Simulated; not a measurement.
Cell and atoms of liquid or glassy (it is in mid-quench) Si30N42Mg3: The frame is taken from the quench, at a set temperature of 2392 K (mean kinetic temperature of the ramp that ends there 2773 K), run with the CHGNet potential and a short-range wall. N atoms were pushed apart under 1.9 Å during the dynamics, to hinder bonds among them. The volume is set by the preparation, not predicted. It is a model cell: composition and starting density were chosen by hand, and all elements were melted together. Levels lie close to the Fermi energy in this frame, and no moments were tried. The stretch lasted under a few ps.

```
MgN14Si10
1.0
    9.43399     0.00000     0.00000
    0.00000     9.43399     0.00000
    0.00000     0.00000     9.43399
Si N Mg
30 42 3
Cartesian
  2.99228   6.28864   8.69429
  3.27842   2.86576   7.11044
  6.63808   2.55164   1.80174
  7.48015   9.22067   3.40829
  7.86002   6.47196   8.03933
  4.79546   0.67229   2.55847
  2.20590   3.66311   0.09867
  2.80323   5.12533   2.33316
  8.20659   9.05224   0.18023
  5.58188   4.81356   7.16961
  0.10164   7.55131   2.94379
  3.74744   8.10336   1.36550
  7.53235   2.08525   7.74320
  8.13174   9.04866   5.81729
  9.21337   2.58289   4.57641
  8.92210   2.68506   0.04196
  1.12095   9.42990   5.09407
  5.38889   8.00301   8.63498
  5.46065   7.44097   3.93220
  5.91319   4.87104   3.85146
  0.53846   7.69918   7.41977
  0.17362   4.55308   7.42056
  0.60750   6.54627   0.23904
  1.88318   4.57970   5.31034
  2.63094   9.17124   8.19976
  2.67360   2.71490   4.01114
  3.99380   6.13951   5.87163
  4.69455   1.59978   8.41646
  2.70597   7.72948   4.14816
  4.25144   2.75864   1.75584
  8.22335   3.51639   3.56017
  4.60332   3.35631   7.94079
  2.50846   6.31151   5.15718
  6.85221   8.29583   4.78095
  5.23503   8.47417   2.33612
  9.00586   2.94270   7.82328
  8.15398   1.24744   9.09454
  9.04986   6.52818   1.72688
  1.13450   1.65382   4.32519
  0.19121   8.19861   8.98724
  0.31956   9.17536   6.47160
  8.05988   7.43134   6.68315
  2.79066   1.56527   7.90432
  1.07728   2.69759   0.75703
  2.10954   7.72078   7.76321
  2.96457   3.23981   5.60994
  0.20385   4.01775   5.66334
  3.47321   1.78572   2.89121
  4.42670   6.64019   7.37064
  5.57322   3.78355   2.38532
  7.06808   0.81984   6.66408
  6.62239   6.23826   3.29762
  7.81683   3.38457   1.09395
  7.04830   5.11971   7.99690
  2.23155   9.15560   0.51388
  8.41318   0.73559   4.31200
  6.37051   1.14981   2.87640
  3.28743   6.76971   2.86460
  2.02826   4.20586   3.38669
  1.82496   4.32912   7.71062
  4.76972   0.03545   8.08672
  5.20294   1.87226   0.60224
  4.02230   8.29367   5.04680
  4.46477   6.89068   0.28751
  8.59927   8.91071   2.10184
  1.27580   8.53489   3.74239
  7.38293   3.82592   4.70906
  0.07875   6.00383   8.19598
  6.92837   8.00564   8.95164
  2.09341   5.77556   0.69163
  3.53339   4.11716   1.03789
  5.21003   5.09700   5.37599
  1.05584   0.73185   1.85555
  5.49214   9.15445   5.95689
  7.61414   5.06633   2.00556
```

Method: PBE, scalar-relativistic without spin-orbit coupling (plane waves to 420 eV, PAW). Sampling: the zone centre alone; Fermi-Dirac width 0.1 eV; no spin polarisation. One k-point is coarse where levels lie close to the Fermi energy, as here: forces can move by some tenths of an eV/Å on a denser mesh.

What static pressure (without the ions' kinetic part) does the frame have on this sampling and cutoff?

11.06 GPa

Which atoms bear the largest forces, and how large is the r.m.s. force component?

Si22 (8.12 eV/Å along [-0.15, -0.84, -0.52]), Si21 (7.15 eV/Å along [-0.89, 0.27, -0.38]), N45 (6.94 eV/Å along [0.66, -0.73, -0.18]), Si25 (6.87 eV/Å along [0.35, 0.80, 0.49]), Si23 (6.83 eV/Å along [-0.24, 0.41, 0.88]), Si5 (6.34 eV/Å along [-0.48, 0.86, -0.17]), N56 (6.32 eV/Å along [0.52, 0.27, 0.81]), Si8 (6.18 eV/Å along [0.13, 0.73, -0.67]). The r.m.s. component is 2.40 eV/Å.
